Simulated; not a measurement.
rock salt CaS, (001) cell, strained to ScAs (held in plane at the lattice of ScAs): strain -3.98 and -3.98 % in plane, +1.63 % along the normal after relaxing.

```yaml
crystal:
  lattice:
    - [3.87812, 0.00000, 0.00000]
    - [0.00000, 3.87812, 0.00000]
    - [0.00000, 0.00000, 5.80483]
  atoms:
    - { symbol: Ca, position: [0.00000, 0.00000, 0.00000] }
    - { symbol: S, position: [0.50000, 0.50000, 0.00000] }
    - { symbol: Ca, position: [0.50000, 0.50000, 0.50000] }
    - { symbol: S, position: [0.00000, 0.00000, 0.50000] }
```

Values marked by level come from PBE (plane waves to 420 eV, PAW); HSE06 (plane waves to 420 eV, PAW). Geometries and values that name no level are of the first. Scalar-relativistic, without spin–orbit coupling; PBE gaps are too small against experiment. Its k-point mesh 8×8×5, Fermi–Dirac width 0.01 eV. HSE06 ran on meshes of its own (5×5×4); its edges and gaps are taken over the mesh and over extra points off it, mostly where PBE has its edges.

All levels ran on one geometry.

| level | mesh | gap (eV) | valence edge over the mean potential (eV) | conduction edge (eV) |
|---|---|---|---|---|
| PBE | 8×8×5 | 2.20 | 3.16 | 5.36 |
| HSE06 | 5×5×4 | 3.25 | 2.52 | 5.76 |
